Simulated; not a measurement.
CsCl-type TiCo was calculated with PBEsol (plane waves, PAW).

Numerical settings: plane-wave cutoff 520 eV, 22×22×22 k mesh, Fermi–Dirac smearing of 0.032 eV width (set automatically), no spin polarisation, scalar-relativistic PAW data made under PBE.

Computed at the level's own relaxed cell.

Hill averages of the elastic tensor: K = 195.9 GPa, G = 46.6 GPa. Volume 12.616 Å³/atom, mean atomic mass 53.400 u.

### Question
Work out the density, the sound velocities of a polycrystal and the elastic Debye temperature at this level.

### Answer
ρ = 1.66054 × 53.400/12.616 = 7.029 g/cm³. v_l = √[(K + 4G/3)/ρ] = 6.059 km/s and v_t = √(G/ρ) = 2.575 km/s. The mean follows from 3/v_m³ = 1/v_l³ + 2/v_t³: v_m = 2.911 km/s. Θ_D = (ħ/k_B) v_m (6π²/V)^(1/3) = 76.38 K Å s/km × 2.911 × 1.6743 Å⁻¹ = 372 K, counting all atoms of the cell.

The program is a quantum-chemistry and plane-wave code.
